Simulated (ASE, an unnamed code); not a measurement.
One thermal frame of composition CaAl2(SiO4)2, cell Ca6Al12Si12O48, brought to this temperature after a much hotter stage, at a temperature that wasn't checked against the liquidus, so perhaps supercooled [in the CHGNet run: some atoms moved, others hardly; mean temperature 1647 K (target 1650 K); density 2.37 g/cm³, volume +7 % from the start cell's], 1650 K, computed in the unnamed code (plane waves, PAW) at several levels on the same positions and k-sampling (Γ only); no spin polarisation or spin-orbit coupling.

Warnings of the HSE06 run: stress exchange threshold loose, stress scf threshold loose. 

The frame comes from MD with CHGNet (ASE). The base level is PBE (cutoff 420 eV), whose static pressure on this k-sampling is -2.5 GPa. On the run's last frame a denser k-mesh moved the forces by 0.005 eV/Å rms, the static pressure by 0.00 GPa and the free energy by -1 meV/atom, which is about how far such values are converged. That check is the base level's; hybrids converge more slowly with the size of the cell. Differences between levels on one k-sampling err less than the absolute values. Cutoffs of the other levels: 500 eV for r2SCAN, the files' default (420 eV for most) otherwise. Volume per atom 14.96 Å³.

| level | static pressure less the base's (GPa) | rms force change from the base (eV/Å) | gap at the supercell's Γ (eV) | cost |
|---|---|---|---|---|
| PBE | 0 | 0 | 1.51 | (base) |
| r2SCAN | … | … | 1.94 | roughly 80 core-seconds |
| HSE06 | … | … | 2.96 | roughly 6 core-minutes |

Question: Fill in the missing entries.

Answer: 
- r2SCAN, static pressure less the base's (GPa): -4.0
- r2SCAN, rms force change from the base (eV/Å): 0.19
- HSE06, static pressure less the base's (GPa): -4.1
- HSE06, rms force change from the base (eV/Å): 0.24

The unnamed code is a program for electronic structure.
